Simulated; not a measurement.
**Band edges of zincblende GaN (F-43m) under hydrostatic pressure**

Cell and atoms are relaxed with PBEsol to each stress (compression positive); bands and masses by PBE with spin-orbit coupling, rigid bands (plane waves, PAW).

```cif
data_GaN
_chemical_formula_sum 'Ga1 N1'
_space_group_name_H-M_alt 'P 1'
_space_group_IT_number 1
_cell_length_a 3.18065
_cell_length_b 3.18065
_cell_length_c 3.18065
_cell_angle_alpha 60.000
_cell_angle_beta 60.000
_cell_angle_gamma 60.000
loop_
_space_group_symop_operation_xyz
  'x, y, z'
loop_
_atom_site_label
_atom_site_type_symbol
_atom_site_fract_x
_atom_site_fract_y
_atom_site_fract_z
_atom_site_occupancy
Ga1 Ga 0.00000 0.00000 0.00000 1
N1 N 0.25000 0.25000 0.25000 1
```

```tsv
stress (GPa)	ln(V/V₀) (%)	gap (eV)	mean mₑ*
-12.00	7.52	1.273	0.133
-8.00	4.71	1.452	0.147
-4.00	2.23	1.609	0.160
0	0	1.752	0.171
4.00	-2.03	1.883	0.180
8.00	-3.90	2.002	0.189
16.00	-7.25	2.217	0.21
```

 Masses are conductivity masses at 300 K in electron masses, harmonic means over x, y and z.

Q: Estimate the bulk modulus from the two loads next to zero.

A: B ≈ −Δp/Δln V = 8.00 GPa/4.26 % = 188 GPa (PBEsol), a mean over this interval.

Q: How fast does the gap move on either side of zero load?

A: Under tension, (1.609 − 1.752) eV over -4.00 GPa = 36 meV/GPa, or about -6.4 eV per unit ln V; under compression, (1.883 − 1.752) eV over 4.00 GPa = 33 meV/GPa, or about -6.5 eV per unit ln V. The slope per GPa falls steadily from tension to compression through the whole table, while the slope per unit ln V stays nearly constant: the crystal stiffens under pressure, so each further GPa changes the volume less.

Masses are those of dilute carriers in rigid bands with one relaxation time, without polarons. Third decimals of gaps are kept for the arithmetic. Every relaxation keeps the zincblende phase (space group F-43m under this load), so a transition, a distortion that breaks the symmetry or fracture can't show.

GaN (F-43m) is not the form stable at room temperature and pressure; it is a metastable, high-pressure, high- or low-temperature or hypothetical form.
